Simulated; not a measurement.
```xyz
105
Lattice="13.7713 0.0000 0.0000 -6.8857 11.9263 0.0000 0.0000 0.0000 29.7200" Properties=species:S:1:pos:R:3 pbc="T T T"
S     -1.8295     7.7372     8.9189
S     -2.1895    10.8922     8.9511
S      1.8052     0.2067     8.9946
S      1.4606     3.3273     8.9726
S      1.0998     6.4733     8.9189
S      0.7297     9.6421     8.9189
S      4.3518     2.0913     8.9870
S      4.0029     5.2191     8.9704
S      3.6420     8.3763     8.9511
S      3.2738    11.5276     8.9726
S      7.2500     0.8571     8.9704
S      6.8857     3.9754     8.9942
S      6.5209     7.1119     8.9870
S      6.1621    10.2596     8.9946
S      9.7843     2.7231     8.9870
S      9.4041     5.8502     8.9704
S     -4.7344     8.9977     8.9726
S     12.6897     1.4600     8.9946
S     -1.4525     4.5841     8.9511
W     -2.8999     9.2011    10.5152
W      3.6237     0.4152    10.5581
W      0.7276     1.6744    10.5715
W      0.3672     4.8144    10.5152
W      0.0000     7.9509    10.4737
W     -0.3659    11.0879    10.5143
W      3.2642     3.5584    10.5567
W      2.8997     6.6993    10.5143
W      2.5327     9.8371    10.5152
W      9.0576     1.0477    10.5567
W      6.1598     2.3010    10.5668
W      5.7985     5.4412    10.5668
W      5.4334     8.5805    10.5581
W      5.0719    11.7192    10.5715
W      8.6987     4.1841    10.5668
W      8.3352     7.3202    10.5567
W     -5.7994    10.4591    10.5715
W     11.5999     2.9306    10.5581
W     -2.5337     6.0655    10.5143
S     -1.7898     7.7393    12.0629
S     -2.1642    10.8555    12.0988
S      1.8192     0.2056    12.1481
S      1.4463     3.3728    12.1229
S      1.0782     6.5066    12.0629
S      0.7117     9.6067    12.0629
S      4.3448     2.0892    12.1396
S      3.9693     5.2509    12.1204
S      3.5976     8.3728    12.0988
S      3.2416    11.4924    12.1229
S      7.2392     0.8121    12.1204
S      6.8857     3.9754    12.1476
S      6.5225     7.1190    12.1396
S      6.1542    10.2480    12.1481
S      9.7897     2.7181    12.1396
S      9.4484     5.8633    12.1204
S     -4.6879     8.9874    12.1229
S     12.6836     1.4726    12.1481
S     -1.4334     4.6243    12.0988
Se     8.0252     5.9630    15.3331
Se     8.0283     9.9456    15.3332
Se    11.4846     0.0008    15.3332
Se    11.4649     3.9676    15.3469
Se    -2.3082     7.9575    15.3737
Se     1.1440     1.9799    15.3332
Se     1.1483     5.9486    15.3737
Se     1.1599     9.9465    15.3737
Se    -2.2964    11.9399    15.3469
Se     4.5946     3.9685    15.3331
Se     4.6029     7.9451    15.3469
Se     8.0372     1.9948    15.3331
In     9.1718     3.9794    16.6644
In     9.1565     7.9546    16.6664
In     5.7410     9.9429    16.6633
In    12.6259     1.9830    16.6633
In    -1.1590     5.9535    16.6714
In    -4.5956    11.9268    16.6633
In     2.3042     3.9525    16.6664
In     2.3092     7.9458    16.6714
In    -1.1503     9.9532    16.6714
In     5.7461     1.9936    16.6644
In     5.7391     5.9533    16.6644
In     9.1963     0.0192    16.6664
In     9.1757     3.9779    19.4565
In     9.1680     7.9517    19.4572
In     5.7389     9.9406    19.4556
In    12.6250     1.9860    19.4556
In    -1.1531     5.9586    19.4595
In    -4.5926    11.9260    19.4556
In     2.3009     3.9639    19.4572
In     2.3019     7.9484    19.4595
In    -1.1488     9.9457    19.4595
In     5.7428     1.9910    19.4565
In     5.7385     5.9574    19.4565
In     9.1880     0.0107    19.4572
Se     8.0307     5.9626    20.7856
Se     8.0313     9.9418    20.7837
Se    11.4799     0.0001    20.7837
Se    11.4717     3.9704    20.7798
Se    -2.3009     7.9530    20.7713
Se     1.1459     1.9844    20.7837
Se     1.1486     5.9572    20.7713
Se     1.1523     9.9425    20.7713
Se    -2.2974    11.9327    20.7798
Se     4.5922     3.9735    20.7856
Se     4.5970     7.9496    20.7798
Se     8.0341     1.9903    20.7856
```

Level of theory: PBE+D3(BJ) (plane waves to 420 eV, PAW). Scalar-relativistic, without spin–orbit coupling; with elements this heavy it can move edges by tenths of an eV. Its k-point mesh 3×3×1, Fermi–Dirac width 0.01 eV. A dipole correction is on.

Q: Name the layers and their stacking, and give its binding, gap and band alignment.

A: InSe (√12×√12) on WS2 (√19×√19), twisted by 173.4° (WS2 trigonal-prismatic (1H); layers strained to one cell).
The step of the vacuum level across the stack (top less bottom) is +0.04 eV and the in-plane strain of InSe against the same sheet relaxed alone comes out as -1.3 %. The interaction energy of the frozen layers comes out as -21.2 meV/Å². The interaction energy without the D3 term at this geometry is +4.5 meV/Å² and the PBE gap over the mesh and listed points off it comes out as 1.53 eV. The valence and conduction edges under the vacuum level of the lower face is 5.57 and 4.05 eV and the valence and conduction offsets, upper less lower, from the shift of the potential inside the sheets is -0.33 and -0.43 eV. The pair of offsets from the separate layers' vacuum levels is -0.34 and -0.44 eV. The alignment comes out as type II (staggered).
